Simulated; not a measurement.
Start of a relaxation of (Si,Ge) alloy cell GeSi (hexagonal diamond (lonsdaleite) start), prepared with a machine-learned potential:

```yaml
crystal:
  lattice:
    - [-3.96669, -0.01030, -6.53391]
    - [3.95509, 0.00350, -6.52689]
    - [3.94894, -6.84207, -0.00006]
  atoms:
    - { symbol: Ge, position: [0.30385, 0.63314, 0.16799] }
    - { symbol: Si, position: [0.79622, 0.13286, 0.17171] }
    - { symbol: Ge, position: [0.30151, 0.63586, 0.66616] }
    - { symbol: Si, position: [0.79564, 0.13726, 0.65869] }
    - { symbol: Si, position: [0.70169, 0.35886, 0.33445] }
    - { symbol: Ge, position: [0.19438, 0.87696, 0.32873] }
    - { symbol: Ge, position: [0.70448, 0.35567, 0.83837] }
    - { symbol: Ge, position: [0.19443, 0.87741, 0.82991] }
    - { symbol: Si, position: [0.87295, 0.55203, 0.33013] }
    - { symbol: Si, position: [0.39560, 0.04854, 0.33754] }
    - { symbol: Ge, position: [0.88218, 0.55701, 0.83173] }
    - { symbol: Si, position: [0.39723, 0.04832, 0.83582] }
    - { symbol: Ge, position: [0.11517, 0.44279, 0.17474] }
    - { symbol: Si, position: [0.61628, 0.94491, 0.16882] }
    - { symbol: Ge, position: [0.11577, 0.44215, 0.66216] }
    - { symbol: Si, position: [0.61258, 0.95624, 0.66305] }
```

Computed with PBE (plane waves to 420 eV, PAW). Scalar-relativistic, without spin–orbit coupling. Its k-point mesh 4×4×4, Fermi–Dirac width 0.01 eV.

Held fixed: nothing of the cell; free forces relaxed under 0.03 eV/Å.

Question: What does it relax into, and how much energy is released?

Answer: The energy falls by 0.050 eV, and the end has space group P1.

```yaml
crystal:
  lattice:
    - [-3.94450, -0.00134, -6.51900]
    - [3.94401, 0.00191, -6.51870]
    - [3.94144, -6.82764, 0.00044]
  atoms:
    - { symbol: Ge, position: [0.30648, 0.63380, 0.16902] }
    - { symbol: Si, position: [0.79916, 0.13275, 0.17069] }
    - { symbol: Ge, position: [0.29953, 0.63642, 0.66489] }
    - { symbol: Si, position: [0.79893, 0.13593, 0.66167] }
    - { symbol: Si, position: [0.70145, 0.36029, 0.33460] }
    - { symbol: Ge, position: [0.19707, 0.87361, 0.33127] }
    - { symbol: Ge, position: [0.69873, 0.35713, 0.83612] }
    - { symbol: Ge, position: [0.19673, 0.87230, 0.83069] }
    - { symbol: Si, position: [0.87749, 0.55186, 0.33095] }
    - { symbol: Si, position: [0.39214, 0.05115, 0.33566] }
    - { symbol: Ge, position: [0.88080, 0.55544, 0.83183] }
    - { symbol: Si, position: [0.39327, 0.05053, 0.83519] }
    - { symbol: Ge, position: [0.11524, 0.44548, 0.17184] }
    - { symbol: Si, position: [0.61652, 0.94569, 0.16855] }
    - { symbol: Ge, position: [0.11296, 0.44450, 0.66275] }
    - { symbol: Si, position: [0.61350, 0.95311, 0.66429] }
```
